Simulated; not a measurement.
# MgO: energy against volume

MgO (rock salt, Fm-3m, 9.355 Å³/atom at rest, cube axes along x, y and z) under an equal strain ε along all three axes. PBEsol in a plane-wave DFT program (PAW, default set), 420 eV, 13×13×13 Γ-centred mesh, Fermi-Dirac smearing 0.05 eV; ions are relaxed within the symmetry of each cell.

Here V stands for volume and E for E less E0.

| volume (Å³/atom) | E less E0 (meV/atom) | pressure (GPa) |
|---|---|---|
| 8.538 | ? | ? |
| 8.804 | 17.68 | 10.82 |
| 8.940 | 9.82 | 7.84 |
| 9.077 | 4.33 | 5.06 |
| 9.215 | 1.07 | 2.45 |
| 9.355 | 0.00 | 0.01 |
| 9.496 | 1.05 | -2.28 |
| 9.638 | 4.02 | -4.41 |
| 9.782 | 8.89 | -6.41 |
| 9.927 | 15.58 | -8.27 |

Using the third-order Birch-Murnaghan form, a cubic in V^(-2/3), estimate the missing E at V = 8.538 from the other rows, showing the fit.

With u = V^(-2/3) - 0.225, the rows have u = 0.009538, 0.007153, 0.004812, 0.002511, 0.000236, -0.001999, -0.004195, -0.006367, -0.008502. Least squares gives E = 0.033 - 91.18·u + 204035·u² - 40910·u³. Residuals (row less fit): -0.010, 0.015, 0.016, -0.020, -0.023, 0.019, 0.011, -0.005, -0.002; standard error 0.020 (degrees of freedom: 5). Its minimum lies at u = 0.000223, so V0 = (0.225223)^(-3/2) = 9.356. There d²E/du² = 408000 and d³E/du³ = -245500, so B0 = (4/9) × 9.356^(-7/3) × 408000 × 0.160218 = 158 GPa (the last factor turns the table's units into GPa). At the withheld row, u = 0.014384, so E = 0.033 - 91.18 × 0.014384 + 204035 × 0.014384² - 40910 × 0.014384³ = 40.814 meV/atom. The calculation gives 41.00 meV/atom, 0.186 meV/atom above the prediction (0.5 % of the range of E in the table). The row lies outside the fitted rows, so this is an extrapolation. From the scatter of the fitted rows alone, a prediction at this place has a standard error of 0.095 meV/atom, so the miss is 2.0 times that.

Other structures, which can take over under pressure, weren't tried. Rows are the converged runs of the series near zero and its far end; series whose fitted rows scatter by over a few per cent of the range, as at a crossing or softening among them, aren't shown in this form.
